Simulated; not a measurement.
Starting geometry of a relaxation of a model of amorphous Sn54Se108, as a machine-learned potential (CHGNet) left it. It is a model cell: composition and starting density were chosen by hand, and all elements were melted together.

```
CELL_PARAMETERS angstrom
     16.70138     0.00000     0.00000
      0.00000    16.70138     0.00000
      0.00000     0.00000    16.70138
ATOMIC_POSITIONS crystal
  Sn 0.17587 0.12713 0.27608
  Sn 0.80633 0.37150 0.73581
  Sn 0.18704 0.99756 0.97211
  Sn 0.51038 0.47721 0.29662
  Sn 0.89654 0.83977 0.64323
  Sn 0.65242 0.78971 0.48532
  Sn 0.17721 0.39123 0.16428
  Sn 0.19955 0.77682 0.30771
  Sn 0.16770 0.37413 0.77469
  Sn 0.77107 0.29295 0.38732
  Sn 0.01110 0.72907 0.13006
  Sn 0.95245 0.19791 0.57910
  Sn 0.16281 0.81031 0.82842
  Sn 0.63540 0.00040 0.01714
  Sn 0.97349 0.08093 0.36842
  Sn 0.79813 0.83295 0.17311
  Sn 0.08197 0.40541 0.54845
  Sn 0.03446 0.02101 0.77299
  Sn 0.30297 0.18231 0.85923
  Sn 0.98627 0.31304 0.28927
  Sn 0.46428 0.85178 0.01242
  Sn 0.60293 0.41492 0.63429
  Sn 0.34137 0.67059 0.73726
  Sn 0.77219 0.98452 0.38544
  Sn 0.10455 0.60158 0.82640
  Sn 0.49829 0.93750 0.53621
  Sn 0.46625 0.13266 0.61837
  Sn 0.37757 0.97250 0.20025
  Sn 0.43261 0.53884 0.52318
  Sn 0.60388 0.09426 0.22284
  Sn 0.56047 0.80568 0.27613
  Sn 0.89073 0.76692 0.89441
  Sn 0.68301 0.28394 0.98988
  Sn 0.36625 0.56866 0.06247
  Sn 0.71951 0.62889 0.64689
  Sn 0.46153 0.29712 0.45969
  Sn 0.00059 0.21803 0.89236
  Sn 0.28391 0.99808 0.44123
  Sn 0.49598 0.29709 0.80247
  Sn 0.78211 0.11939 0.91223
  Sn 0.22910 0.02583 0.68840
  Sn 0.57800 0.43187 0.08968
  Sn 0.27441 0.52067 0.29322
  Sn 0.89995 0.53339 0.84798
  Sn 0.85208 0.52637 0.20400
  Sn 0.02683 0.98107 0.15381
  Sn 0.61447 0.76740 0.81320
  Sn 0.73709 0.96054 0.73517
  Sn 0.16231 0.64900 0.61148
  Sn 0.70923 0.11065 0.57563
  Sn 0.70670 0.61165 0.32737
  Sn 0.08218 0.55735 0.40072
  Sn 0.97232 0.76783 0.38965
  Sn 0.65259 0.70432 0.02785
  Se 0.67030 0.61234 0.81841
  Se 0.59211 0.87618 0.10638
  Se 0.16774 0.13767 0.78909
  Se 0.30027 0.78740 0.04706
  Se 0.85672 0.64365 0.33563
  Se 0.96261 0.65982 0.77502
  Se 0.32107 0.32585 0.79302
  Se 0.17977 0.00489 0.16704
  Se 0.84415 0.27117 0.24620
  Se 0.14229 0.79170 0.67081
  Se 0.03521 0.35529 0.10262
  Se 0.80635 0.74220 0.55155
  Se 0.62768 0.87871 0.61396
  Se 0.94793 0.15166 0.75038
  Se 0.37665 0.43154 0.38249
  Se 0.66000 0.39777 0.78163
  Se 0.94660 0.47789 0.50168
  Se 0.83779 0.42299 0.08285
  Se 0.35529 0.46957 0.93215
  Se 0.40136 0.81573 0.75692
  Se 0.63599 0.93089 0.87829
  Se 0.97637 0.53198 0.99070
  Se 0.51962 0.97684 0.28323
  Se 0.44326 0.97218 0.91209
  Se 0.40190 0.61687 0.23851
  Se 0.40505 0.78301 0.14691
  Se 0.86301 0.66844 0.12918
  Se 0.77984 0.62117 0.91437
  Se 0.96517 0.95003 0.01167
  Se 0.31637 0.66615 0.57764
  Se 0.53219 0.57426 0.04602
  Se 0.34801 0.14287 0.23958
  Se 0.57555 0.32284 0.23100
  Se 0.08464 0.99419 0.62822
  Se 0.41170 0.42368 0.15203
  Se 0.57986 0.42886 0.45409
  Se 0.02565 0.08048 0.00294
  Se 0.10196 0.51978 0.68351
  Se 0.08066 0.23701 0.17129
  Se 0.16596 0.46406 0.92128
  Se 0.99949 0.86792 0.79521
  Se 0.46341 0.34739 0.62396
  Se 0.85114 0.00224 0.83899
  Se 0.96293 0.85830 0.23217
  Se 0.52870 0.33736 0.97301
  Se 0.21206 0.12121 0.54206
  Se 0.77921 0.80321 0.76105
  Se 0.46536 0.62168 0.36831
  Se 0.50355 0.74059 0.69212
  Se 0.63944 0.01620 0.46182
  Se 0.84484 0.25024 0.97077
  Se 0.84610 0.51290 0.68469
  Se 0.73649 0.46094 0.29216
  Se 0.42874 0.54317 0.83363
  Se 0.32301 0.88656 0.32924
  Se 0.06645 0.21302 0.38505
  Se 0.72031 0.44548 0.00046
  Se 0.24983 0.86847 0.52737
  Se 0.06417 0.67103 0.26572
  Se 0.05736 0.29934 0.65801
  Se 0.78170 0.04230 0.04794
  Se 0.74021 0.01137 0.23517
  Se 0.16790 0.40211 0.32172
  Se 0.25439 0.94071 0.82513
  Se 0.63879 0.67222 0.20320
  Se 0.35910 0.99702 0.02448
  Se 0.83202 0.13945 0.43334
  Se 0.13869 0.32401 0.93224
  Se 0.56029 0.21306 0.32206
  Se 0.42710 0.05878 0.45371
  Se 0.29388 0.22040 0.61092
  Se 0.05583 0.65207 0.99060
  Se 0.65049 0.18728 0.86748
  Se 0.25063 0.68236 0.86852
  Se 0.62608 0.06784 0.70379
  Se 0.64744 0.63131 0.47000
  Se 0.18212 0.78025 0.13065
  Se 0.72724 0.82886 0.35025
  Se 0.22733 0.30836 0.51290
  Se 0.03533 0.66215 0.51877
  Se 0.11184 0.85070 0.97430
  Se 0.59784 0.21378 0.53506
  Se 0.98150 0.47280 0.27926
  Se 0.23022 0.63093 0.39611
  Se 0.21517 0.16882 0.01340
  Se 0.93562 0.08884 0.21740
  Se 0.31709 0.31607 0.16383
  Se 0.12431 0.01181 0.37395
  Se 0.13455 0.82539 0.45337
  Se 0.39768 0.98473 0.64982
  Se 0.50296 0.72906 0.92394
  Se 0.93093 0.34010 0.46265
  Se 0.91709 0.94172 0.42699
  Se 0.20640 0.54355 0.14758
  Se 0.34933 0.51247 0.71707
  Se 0.49543 0.80895 0.44649
  Se 0.29184 0.20284 0.35478
  Se 0.68112 0.22794 0.13501
  Se 0.83515 0.99134 0.61343
  Se 0.43885 0.14160 0.79202
  Se 0.23700 0.44631 0.55599
  Se 0.35158 0.20674 0.00669
  Se 0.79683 0.25127 0.64078
  Se 0.77291 0.81680 0.01261
  Se 0.53990 0.10636 0.07936
  Se 0.70934 0.40854 0.51710
  Se 0.93294 0.37805 0.82993
  Se 0.55313 0.56240 0.63952
```

The numbers are results of PBE-D3(BJ), scalar-relativistic without spin-orbit coupling, PAW (unnamed code default set, large-core Se) (plane waves to 420 eV), not measurements. Sampling: the zone centre alone; Fermi-Dirac width 0.05 eV; no spin polarisation. One k-point is coarse where levels lie close to the Fermi energy, as here: forces can move by some tenths of an eV/Å on a denser mesh. The cell may change its volume and shape.

Cut-offs for bonds: Sn-Sn 3.34 Å, Sn-Se 3.20 Å, Se-Se 2.76 Å.

What does the relaxation do?

The energy falls by 123 meV/atom in 70 steps, and the largest force component goes from 1.03 to 0.026 eV/Å. The run converged. The volume changes by -2.9 %, to 4521.3 Å³ (the energy change holds a step of up to some meV/atom where a fresh plane-wave basis is taken at the new cell). Stress components of up to 0.0 GPa stay. Mean coordination at one set of cut-offs (metal atoms count anions alone where O, N, F or Cl are present): Sn 4.89 to 4.63, Se 2.87 to 2.81.

Which 6 atoms move most, and how (Å, apart from the cell's own change and a common shift)?


```json
[
 {"atom": "Se78", "dx": "1.60", "dy": "-0.80", "dz": "-0.97"},
 {"atom": "Sn47", "dx": "-1.50", "dy": "-1.22", "dz": "0.56"},
 {"atom": "Sn53", "dx": "-0.84", "dy": "-0.22", "dz": "1.77"},
 {"atom": "Sn4", "dx": "0.61", "dy": "1.36", "dz": "-1.26"},
 {"atom": "Se71", "dx": "-1.36", "dy": "-0.56", "dz": "1.22"},
 {"atom": "Se122", "dx": "0.80", "dy": "0.02", "dz": "-1.68"}
]
```
